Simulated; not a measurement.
S on the N site in bulk hexagonal BN (AA'). All values below come from PBE-D3(BJ), PAW (plane waves to 420 eV).

Input:

Input:
```yaml
crystal:
  lattice:
    - [10.02580152, 0.0, 0.0]
    - [-5.01290076, 8.68259884, 0.0]
    - [0.0, 0.0, 13.24201304]
  atoms:
    - { symbol: B, position: [0.0825452827, 0.1670479989, 0.1034575878] }
    - { symbol: B, position: [0.1689789185, 0.0758668789, 0.3713114591] }
    - { symbol: S, position: [0.0841549736, 0.1690078191, 0.2945886016] }
    - { symbol: N, position: [0.1702382807, 0.0867815741, 0.1043608571] }
    - { symbol: B, position: [0.0832446263, 0.1630184967, 0.6263399272] }
    - { symbol: B, position: [0.1675319197, 0.0839354909, 0.8710047586] }
    - { symbol: N, position: [0.0840974975, 0.1672238064, 0.8701484876] }
    - { symbol: N, position: [0.1695429896, 0.0874837914, 0.6278772892] }
    - { symbol: B, position: [0.0842971906, 0.4167950603, 0.1127690722] }
    - { symbol: B, position: [0.1752832376, 0.3456059439, 0.3697368205] }
    - { symbol: N, position: [0.0808241834, 0.41674984, 0.3820727609] }
    - { symbol: N, position: [0.164864669, 0.3357428097, 0.1030288735] }
    - { symbol: B, position: [0.0835493334, 0.4161294709, 0.6280604975] }
    - { symbol: B, position: [0.1666927668, 0.3328739962, 0.8708893577] }
    - { symbol: N, position: [0.0829961678, 0.4166811195, 0.8716155331] }
    - { symbol: N, position: [0.1662752346, 0.3364996907, 0.6284670099] }
    - { symbol: B, position: [0.0839543587, 0.6673642044, 0.121454058] }
    - { symbol: B, position: [0.1669747068, 0.5811397866, 0.3875972004] }
    - { symbol: N, position: [0.0834074432, 0.666877925, 0.3878429692] }
    - { symbol: N, position: [0.167127427, 0.5833006474, 0.1199163727] }
    - { symbol: B, position: [0.0838336919, 0.6673063081, 0.6291729738] }
    - { symbol: B, position: [0.1663879234, 0.583420944, 0.8728194862] }
    - { symbol: N, position: [0.0830557392, 0.6664231046, 0.8733301448] }
    - { symbol: N, position: [0.1674607616, 0.5839470612, 0.6286355017] }
    - { symbol: B, position: [0.0845471936, 0.91709583, 0.1128270358] }
    - { symbol: B, position: [0.1644718011, 0.8297235137, 0.3858232965] }
    - { symbol: N, position: [0.0833768707, 0.9180957106, 0.3847961468] }
    - { symbol: N, position: [0.1670463513, 0.8338037218, 0.1198479399] }
    - { symbol: B, position: [0.0839416782, 0.9165967469, 0.6280152864] }
    - { symbol: B, position: [0.1671368946, 0.8338625529, 0.8723487838] }
    - { symbol: N, position: [0.0830787536, 0.9163052317, 0.8716723157] }
    - { symbol: N, position: [0.1665934319, 0.8328462661, 0.6286374506] }
    - { symbol: B, position: [0.3334728287, 0.1657838615, 0.1126195856] }
    - { symbol: B, position: [0.4219736782, 0.0845011886, 0.3864322349] }
    - { symbol: N, position: [0.339303378, 0.1668249055, 0.3848180445] }
    - { symbol: N, position: [0.4163984632, 0.0829471919, 0.119393364] }
    - { symbol: B, position: [0.3334153626, 0.1667797206, 0.627836033] }
    - { symbol: B, position: [0.4165134052, 0.0836996633, 0.8726629235] }
    - { symbol: N, position: [0.3339051107, 0.1670911415, 0.8711356272] }
    - { symbol: N, position: [0.4169941082, 0.0837290923, 0.6284516089] }
    - { symbol: B, position: [0.3332250981, 0.4169685462, 0.1130331975] }
    - { symbol: B, position: [0.4195172863, 0.3312021869, 0.3828470963] }
    - { symbol: N, position: [0.3327683559, 0.4173546179, 0.3857359365] }
    - { symbol: N, position: [0.4162118608, 0.3326554198, 0.116991761] }
    - { symbol: B, position: [0.3335566473, 0.4168376541, 0.6286218849] }
    - { symbol: B, position: [0.4172154668, 0.3335110984, 0.8722723213] }
    - { symbol: N, position: [0.3334138022, 0.4163070154, 0.8716971357] }
    - { symbol: N, position: [0.4166369171, 0.3336860398, 0.6283782812] }
    - { symbol: B, position: [0.3329876501, 0.6664885786, 0.1204596236] }
    - { symbol: B, position: [0.4182557331, 0.5883338218, 0.3871083329] }
    - { symbol: N, position: [0.3342706286, 0.6670098541, 0.3869185044] }
    - { symbol: N, position: [0.417444526, 0.5834152825, 0.1196004998] }
    - { symbol: B, position: [0.3331995587, 0.6663161487, 0.6293793148] }
    - { symbol: B, position: [0.4167606842, 0.5838836427, 0.8725955928] }
    - { symbol: N, position: [0.3341714561, 0.6668873469, 0.8732619089] }
    - { symbol: N, position: [0.4164757733, 0.5832339193, 0.6290259903] }
    - { symbol: B, position: [0.3332778206, 0.9164125862, 0.1207714211] }
    - { symbol: B, position: [0.4173959248, 0.8333934901, 0.3868196358] }
    - { symbol: N, position: [0.333337024, 0.9166004326, 0.3871354276] }
    - { symbol: N, position: [0.4166058694, 0.8327875866, 0.1227269081] }
    - { symbol: B, position: [0.3342394421, 0.9169341944, 0.6290648859] }
    - { symbol: B, position: [0.4163793873, 0.8333164644, 0.8732593772] }
    - { symbol: N, position: [0.3336265823, 0.9171799879, 0.8729080103] }
    - { symbol: N, position: [0.4175949243, 0.8336686268, 0.6294063617] }
    - { symbol: B, position: [0.5837623264, 0.1663284225, 0.1213076778] }
    - { symbol: B, position: [0.6628756518, 0.0812677804, 0.3857875076] }
    - { symbol: N, position: [0.5835288502, 0.1669759042, 0.387758035] }
    - { symbol: N, position: [0.6662628368, 0.0832507613, 0.1196390206] }
    - { symbol: B, position: [0.5835031085, 0.1671212733, 0.629229193] }
    - { symbol: B, position: [0.6672086126, 0.0835682797, 0.8723149327] }
    - { symbol: N, position: [0.5834512623, 0.167241808, 0.8730064536] }
    - { symbol: N, position: [0.6672666042, 0.0831158056, 0.6286545259] }
    - { symbol: B, position: [0.5829484523, 0.416607332, 0.1225728653] }
    - { symbol: B, position: [0.66755759, 0.3339506824, 0.3843708854] }
    - { symbol: N, position: [0.5846003185, 0.4176344781, 0.3834500724] }
    - { symbol: N, position: [0.6667826816, 0.3338147269, 0.1234638699] }
    - { symbol: B, position: [0.5837408815, 0.4168093051, 0.6293147422] }
    - { symbol: B, position: [0.6665499377, 0.3332448966, 0.8728240966] }
    - { symbol: N, position: [0.5841252867, 0.4169099089, 0.873305174] }
    - { symbol: N, position: [0.6673534178, 0.3340164527, 0.6290628052] }
    - { symbol: B, position: [0.5830366646, 0.6662373407, 0.1215803082] }
    - { symbol: B, position: [0.6673543826, 0.5838646581, 0.3848687558] }
    - { symbol: N, position: [0.5837995785, 0.6671111297, 0.3874091559] }
    - { symbol: N, position: [0.6663062456, 0.5832659536, 0.1236088245] }
    - { symbol: B, position: [0.5842531536, 0.6671060375, 0.6289386877] }
    - { symbol: B, position: [0.6666433171, 0.5836930637, 0.8729006581] }
    - { symbol: N, position: [0.5841474093, 0.6670054635, 0.8733534766] }
    - { symbol: N, position: [0.6667276038, 0.5835377797, 0.6293228534] }
    - { symbol: B, position: [0.5840153897, 0.9168298403, 0.1202205193] }
    - { symbol: B, position: [0.6675010972, 0.8337879165, 0.3900768898] }
    - { symbol: N, position: [0.5831750531, 0.9169283228, 0.3873578892] }
    - { symbol: N, position: [0.666994228, 0.8329323109, 0.1196466967] }
    - { symbol: B, position: [0.583075441, 0.9165524789, 0.6289943903] }
    - { symbol: B, position: [0.6666564826, 0.8332349987, 0.8730267505] }
    - { symbol: N, position: [0.5836196524, 0.9167774915, 0.8728227709] }
    - { symbol: N, position: [0.6664207745, 0.8331259719, 0.6289859056] }
    - { symbol: B, position: [0.8337415921, 0.1669141583, 0.11272581] }
    - { symbol: B, position: [0.9067513461, 0.0777526993, 0.374440442] }
    - { symbol: N, position: [0.8314750382, 0.1688613598, 0.3818906979] }
    - { symbol: N, position: [0.9129687506, 0.0801032802, 0.1059324289] }
    - { symbol: B, position: [0.8338512303, 0.1668247061, 0.6286379889] }
    - { symbol: B, position: [0.9171772286, 0.0839395561, 0.8707101306] }
    - { symbol: N, position: [0.833207607, 0.1664015957, 0.8712575372] }
    - { symbol: N, position: [0.9142198174, 0.0805030769, 0.6294302454] }
    - { symbol: B, position: [0.8332389943, 0.4160655332, 0.1224366649] }
    - { symbol: B, position: [0.9156128335, 0.3334045927, 0.3857801947] }
    - { symbol: N, position: [0.8330946926, 0.4168308552, 0.3840463235] }
    - { symbol: N, position: [0.9175758356, 0.3337276233, 0.1170710053] }
    - { symbol: B, position: [0.8341960904, 0.4172628189, 0.6289683327] }
    - { symbol: B, position: [0.9172589843, 0.3332209331, 0.8718127607] }
    - { symbol: N, position: [0.8335068522, 0.4170037714, 0.872730327] }
    - { symbol: N, position: [0.9171631655, 0.3338911124, 0.6280768381] }
    - { symbol: B, position: [0.8333256625, 0.666424168, 0.1225006128] }
    - { symbol: B, position: [0.9167094941, 0.5828144719, 0.3848795991] }
    - { symbol: N, position: [0.8329584119, 0.6656966948, 0.3835261373] }
    - { symbol: N, position: [0.9169944795, 0.5831138336, 0.1239089814] }
    - { symbol: B, position: [0.8336593126, 0.6671365053, 0.6286064052] }
    - { symbol: B, position: [0.9172472846, 0.5840325536, 0.8729372984] }
    - { symbol: N, position: [0.8332705486, 0.6664023574, 0.8727999504] }
    - { symbol: N, position: [0.9175692992, 0.5836326027, 0.6288791171] }
    - { symbol: B, position: [0.8335350075, 0.9172056834, 0.112427343] }
    - { symbol: B, position: [0.9197506166, 0.833127434, 0.384581857] }
    - { symbol: N, position: [0.8291104353, 0.9149763849, 0.3832002818] }
    - { symbol: N, position: [0.9172225346, 0.8332937529, 0.117081121] }
    - { symbol: B, position: [0.8340082742, 0.917279749, 0.6279420042] }
    - { symbol: B, position: [0.9171695508, 0.8331106357, 0.8719699665] }
    - { symbol: N, position: [0.8341228658, 0.9167847634, 0.8715465178] }
    - { symbol: N, position: [0.9165068539, 0.8328809758, 0.6284880468] }
  host:
    repeats: [4, 4, 2]
    atoms:
      - { symbol: B, position: [0.3333333, 0.6666667, 0.25] }
      - { symbol: B, position: [0.6666667, 0.3333333, 0.75] }
      - { symbol: N, position: [0.3333333, 0.6666667, 0.75] }
      - { symbol: N, position: [0.6666667, 0.3333333, 0.25] }
basis:
  ecutwfc: 420
  ecutrho_ratio: 4
  xc_grid: 2
kpoints:
  mp_grid: { grid: [2, 2, 2] }
hamiltonian:
  xc: pbe
  dispersion: d3bj
  pseudopotentials: { kind: paw }
total_charge: -1
scf:
  n_extra_bands: 20
  occupations: { method: fermi_dirac, width: 0.01 }
relax:
  f_tol: 0.02
  max_steps: 90
checkpoint:
  write: qn1m0.run
  write_every: 1000
output:
  forces: true
  charged_corrections:
    epsilon: [4.757, 4.757, 2.705]
    static_epsilon: [6.56, 6.56, 3.164]
    defect_position: [0.083333, 0.166667, 0.375]
```

Log, shortened and rounded:

```
Relaxation: its limit of steps is 90 (relax.max_steps)
WARN dft: RAYON_NUM_THREADS=12 ignored (pool sized by the plan → 12); use --threads N
Pseudopotentials: kind: paw
Pseudopotential: B, paw, valence charge 3
Pseudopotential: S, paw, valence charge 6
Pseudopotential: N, paw, valence charge 5
Functional definition: PBE
Crystal: 128 atoms, lattice volume = 1152.717 Å³
Basis set: ecut = 420 eV, 22521 PW (Γ), exchange–correlation on 144×144×180 points (8 copies of the dense FFT grid, shifted against one another)
Bands: 277, of which v1, the nominal top of the filled ones, is band 257 counted from 1 (256 counted from 0)
Symmetry: 1 space group operations
Space group: P1 (ITA 1), of the structure as read, at distance tolerance 1.0e-4 Å
k-points: 8
Initial density: superposition of atomic densities (neutral atoms scaled as one to the charged cell's electrons …
Initial wavefunctions: pseudopotential atomic-orbital guess
Eigensolver: davidson
Functional: x = pbe(κ = 0.804, μ = 0.219515), c = pbe(β = 0.066725)
SCF iter   1: F=—  HF=-35235.986852 eV  |F-HF|=—  |Δ(HF+E_count)|=         —  Δρ=7.62e-3  dr2=2.39e0  ethr=1.77e-3  ⟨swp⟩=7.9  Hψ=11392  notcnv=0
all-band conjugate gradients solve this SCF's bands
preconditioner: auto → Resta (q_TF=auto, 2.385 Å⁻¹)
SCF iter   2: F=—  HF=-35235.563412 eV  |F-HF|=—  |Δ(HF+E_count)|=   4.23e-1  Δρ=3.52e-3  dr2=6.69e-1  ethr=4.66e-4  ⟨swp⟩=2.8  Hψ=3327  notcnv=0  defer=55
SCF iter   3: F=—  HF=-35235.413153 eV  |F-HF|=—  |Δ(HF+E_count)|=   1.50e-1  Δρ=1.78e-3  dr2=7.51e-2  ethr=1.30e-4  ⟨swp⟩=4.8  Hψ=5238  notcnv=0  defer=84
SCF iter   4: F=—  HF=-35235.394868 eV  |F-HF|=—  |Δ(HF+E_count)|=   1.83e-2  Δρ=6.88e-4  dr2=1.09e-2  ethr=1.46e-5  ⟨swp⟩=3.9  Hψ=4387  notcnv=0  defer=88
SCF iter   5: F=—  HF=-35235.393463 eV  |F-HF|=—  |Δ(HF+E_count)|=   1.40e-3  Δρ=2.09e-4  dr2=8.35e-4  ethr=2.11e-6  ⟨swp⟩=3.2  Hψ=3769  notcnv=0  defer=88
SCF iter   6: F=—  HF=-35235.393145 eV  |F-HF|=—  |Δ(HF+E_count)|=   3.18e-4  Δρ=9.43e-5  dr2=1.30e-4  ethr=1.62e-7  ⟨swp⟩=2.0  Hψ=4137  notcnv=0  defer=88
SCF iter   7: F=—  HF=-35235.393157 eV  |F-HF|=—  |Δ(HF+E_count)|=   1.22e-5  Δρ=2.97e-5  dr2=1.20e-5  ethr=2.53e-8  ⟨swp⟩=2.0  Hψ=4153  notcnv=0  defer=88
SCF iter   8: F=-35235.393158 eV  HF=-35235.393159 eV  |F-HF|=6.56e-7  |Δ(HF+E_count)|=   1.50e-6  Δρ=1.15e-5  dr2=1.82e-6  ethr=1.95e-9  ⟨swp⟩=4.0  Hψ=7840  notcnv=0
SCF 1 converged in 8 iterations: F = -35235.393158 eV  dr2 = 1.82e-6
[...]
  max |Σ_I F_I| component: 4.97e-5 eV/Å
--- Charged-cell corrections in eV (Makov–Payne, q = -1.000 e, ε = [6.560, 6.560, 3.164]) ---
  F (periodic)     = -35236.616597  (uncorrected; the corrections below are reported, never added to it)
  E_corr1          = +0.301658  (monopole, q²α_M/2ε̄L, of the cell on which ε is isotropic)
  F Makov-Payne    = -35236.314939  (F + E_corr1; no measured alignment; for a localised charge, not one spread in a band: unchecked)
  no potential alignment in this run, which stands beside a crystal …
--- Band table (eV; the first three rows and the last of 8) ---
--- Relaxed structure (7 steps of the walk, 7 accepted, 0 SCFs on fresh bases) ---
  F+E_penalty+E_count = -35236.61659682 eV   max|allowed force component| = 8.472e-3 eV/Å
  atoms:
    - { symbol: B, position: [0.083647, 0.166970, 0.120699] }
    - { symbol: B, position: [0.165533, 0.084814, 0.378337] }
    - { symbol: S, position: [0.083584, 0.166793, 0.284530] }
    - { symbol: N, position: [0.168266, 0.082360, 0.104567] }
    - { symbol: B, position: [0.083516, 0.166602, 0.624561] }
    - { symbol: B, position: [0.166818, 0.083585, 0.872056] }
    - { symbol: N, position: [0.083585, 0.166818, 0.870856] }
    - { symbol: N, position: [0.166949, 0.083168, 0.627982] }
    - { symbol: B, position: [0.084560, 0.417351, 0.112454] }
    - { symbol: B, position: [0.165538, 0.330688, 0.378348] }
    - { symbol: N, position: [0.082382, 0.415987, 0.387021] }
    - { symbol: N, position: [0.168264, 0.336207, 0.104632] }
    - { symbol: B, position: [0.083630, 0.416431, 0.627831] }
    - { symbol: B, position: [0.166818, 0.333283, 0.872053] }
    - { symbol: N, position: [0.083533, 0.416841, 0.871833] }
    - { symbol: N, position: [0.166949, 0.333469, 0.627998] }
    - { symbol: B, position: [0.083772, 0.667039, 0.120104] }
    - { symbol: B, position: [0.166239, 0.582384, 0.386516] }
    - { symbol: N, position: [0.083320, 0.666639, 0.385982] }
    - { symbol: N, position: [0.167167, 0.584097, 0.117611] }
    - { symbol: B, position: [0.083572, 0.666629, 0.628663] }
    - { symbol: B, position: [0.166846, 0.583373, 0.872666] }
    - { symbol: N, position: [0.083558, 0.666804, 0.872909] }
    - { symbol: N, position: [0.166892, 0.583325, 0.628883] }
    - { symbol: B, position: [0.084562, 0.917514, 0.112409] }
    - { symbol: B, position: [0.166239, 0.833813, 0.386499] }
    - { symbol: N, position: [0.082384, 0.916354, 0.386992] }
    - { symbol: N, position: [0.167167, 0.833376, 0.117587] }
    - { symbol: B, position: [0.083630, 0.916886, 0.627821] }
    - { symbol: B, position: [0.166846, 0.833523, 0.872668] }
    - { symbol: N, position: [0.083533, 0.916741, 0.871839] }
    - { symbol: N, position: [0.166892, 0.833254, 0.628874] }
    - { symbol: B, position: [0.333112, 0.166063, 0.112422] }
    - { symbol: B, position: [0.416521, 0.084091, 0.386492] }
    - { symbol: N, position: [0.333990, 0.167952, 0.386983] }
    - { symbol: N, position: [0.417252, 0.083459, 0.117588] }
    - { symbol: B, position: [0.333231, 0.166486, 0.627823] }
    - { symbol: B, position: [0.416878, 0.083556, 0.872659] }
    - { symbol: N, position: [0.333661, 0.166870, 0.871829] }
    - { symbol: N, position: [0.416862, 0.083224, 0.628872] }
    - { symbol: B, position: [0.333112, 0.417353, 0.112458] }
    - { symbol: B, position: [0.417790, 0.333873, 0.385420] }
    - { symbol: N, position: [0.333991, 0.415994, 0.386998] }
    - { symbol: N, position: [0.416642, 0.333473, 0.116941] }
    - { symbol: B, position: [0.333231, 0.416431, 0.627834] }
    - { symbol: B, position: [0.416857, 0.333453, 0.872207] }
    - { symbol: N, position: [0.333661, 0.416841, 0.871831] }
    - { symbol: N, position: [0.416879, 0.333283, 0.628628] }
    - { symbol: B, position: [0.333705, 0.667089, 0.118787] }
    - { symbol: B, position: [0.416522, 0.582388, 0.386503] }
    - { symbol: N, position: [0.333436, 0.666499, 0.385224] }
    - { symbol: N, position: [0.417252, 0.584097, 0.117617] }
    - { symbol: B, position: [0.333503, 0.666578, 0.628643] }
    - { symbol: B, position: [0.416878, 0.583372, 0.872662] }
    - { symbol: N, position: [0.333583, 0.666813, 0.872913] }
    - { symbol: N, position: [0.416862, 0.583325, 0.628889] }
    - { symbol: B, position: [0.333706, 0.916921, 0.118768] }
    - { symbol: B, position: [0.416897, 0.833427, 0.384658] }
    - { symbol: N, position: [0.333436, 0.916893, 0.385209] }
    - { symbol: N, position: [0.416982, 0.833644, 0.120642] }
    - { symbol: B, position: [0.333504, 0.916613, 0.628633] }
    - { symbol: B, position: [0.416918, 0.833483, 0.873079] }
    - { symbol: N, position: [0.333583, 0.916819, 0.872912] }
    - { symbol: N, position: [0.416848, 0.833268, 0.629147] }
    - { symbol: B, position: [0.583591, 0.166855, 0.120101] }
    - { symbol: B, position: [0.667937, 0.084087, 0.386478] }
    - { symbol: N, position: [0.583693, 0.167012, 0.385976] }
    - { symbol: N, position: [0.666531, 0.083460, 0.117598] }
    - { symbol: B, position: [0.583486, 0.166544, 0.628657] }
    - { symbol: B, position: [0.667030, 0.083556, 0.872660] }
    - { symbol: N, position: [0.583598, 0.166844, 0.872895] }
    - { symbol: N, position: [0.666791, 0.083224, 0.628870] }
    - { symbol: B, position: [0.583106, 0.416706, 0.122047] }
    - { symbol: B, position: [0.667058, 0.333737, 0.384230] }
    - { symbol: N, position: [0.584338, 0.417147, 0.383866] }
    - { symbol: N, position: [0.666968, 0.333613, 0.122746] }
    - { symbol: B, position: [0.583354, 0.416520, 0.628659] }
    - { symbol: B, position: [0.666933, 0.333515, 0.873026] }
    - { symbol: N, position: [0.583627, 0.416838, 0.872972] }
    - { symbol: N, position: [0.666840, 0.333252, 0.629095] }
    - { symbol: B, position: [0.583591, 0.667042, 0.120112] }
    - { symbol: B, position: [0.667059, 0.583278, 0.384226] }
    - { symbol: N, position: [0.583693, 0.666637, 0.385975] }
    - { symbol: N, position: [0.666968, 0.583661, 0.122753] }
    - { symbol: B, position: [0.583486, 0.666629, 0.628665] }
    - { symbol: B, position: [0.666933, 0.583468, 0.873028] }
    - { symbol: N, position: [0.583598, 0.666803, 0.872899] }
    - { symbol: N, position: [0.666839, 0.583275, 0.629099] }
    - { symbol: B, position: [0.583540, 0.916923, 0.118777] }
    - { symbol: B, position: [0.667938, 0.833807, 0.386474] }
    - { symbol: N, position: [0.583824, 0.916890, 0.385179] }
    - { symbol: N, position: [0.666531, 0.833377, 0.117600] }
    - { symbol: B, position: [0.583538, 0.916613, 0.628634] }
    - { symbol: B, position: [0.667030, 0.833523, 0.872663] }
    - { symbol: N, position: [0.583589, 0.916819, 0.872911] }
    - { symbol: N, position: [0.666791, 0.833254, 0.628873] }
    - { symbol: B, position: [0.833274, 0.166066, 0.112424] }
    - { symbol: B, position: [0.919621, 0.084790, 0.378291] }
    - { symbol: N, position: [0.834330, 0.167945, 0.386964] }
    - { symbol: N, position: [0.914419, 0.082362, 0.104576] }
    - { symbol: B, position: [0.833685, 0.166486, 0.627817] }
    - { symbol: B, position: [0.917119, 0.083585, 0.872056] }
    - { symbol: N, position: [0.833560, 0.166870, 0.871837] }
    - { symbol: N, position: [0.916649, 0.083168, 0.627961] }
    - { symbol: B, position: [0.833923, 0.416706, 0.122042] }
    - { symbol: B, position: [0.916461, 0.333869, 0.385418] }
    - { symbol: N, position: [0.833188, 0.417145, 0.383857] }
    - { symbol: N, position: [0.917153, 0.333474, 0.116937] }
    - { symbol: B, position: [0.833594, 0.416520, 0.628658] }
    - { symbol: B, position: [0.916948, 0.333453, 0.872208] }
    - { symbol: N, position: [0.833563, 0.416838, 0.872974] }
    - { symbol: N, position: [0.916833, 0.333284, 0.628621] }
    - { symbol: B, position: [0.833924, 0.667525, 0.122035] }
    - { symbol: B, position: [0.916596, 0.583277, 0.384228] }
    - { symbol: N, position: [0.833189, 0.666001, 0.383845] }
    - { symbol: N, position: [0.917016, 0.583661, 0.122749] }
    - { symbol: B, position: [0.833594, 0.666760, 0.628657] }
    - { symbol: B, position: [0.916887, 0.583468, 0.873033] }
    - { symbol: N, position: [0.833563, 0.666774, 0.872977] }
    - { symbol: N, position: [0.916864, 0.583275, 0.629098] }
    - { symbol: B, position: [0.833274, 0.917514, 0.112415] }
    - { symbol: B, position: [0.916463, 0.832551, 0.385399] }
    - { symbol: N, position: [0.834330, 0.916343, 0.386953] }
    - { symbol: N, position: [0.917155, 0.833986, 0.116916] }
    - { symbol: B, position: [0.833685, 0.916886, 0.627817] }
    - { symbol: B, position: [0.916948, 0.833544, 0.872213] }
    - { symbol: N, position: [0.833561, 0.916741, 0.871844] }
    - { symbol: N, position: [0.916832, 0.833236, 0.628616] }
```
